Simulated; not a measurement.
Results of PBE-D4 (PAW) for CsCl-type TiRu.

Numerical settings: plane-wave cutoff 500 eV, no spin polarisation, scalar-relativistic PAW data made under PBE.

Computed at the level's own relaxed cell.

### Question
Estimate the volume per atom and lattice parameter a that the calculation returns.

### Answer

- volume per atom: 14.37 Å³/atom
- lattice parameter a: 3.063 Å

Static lattice: no zero-point or thermal effects.
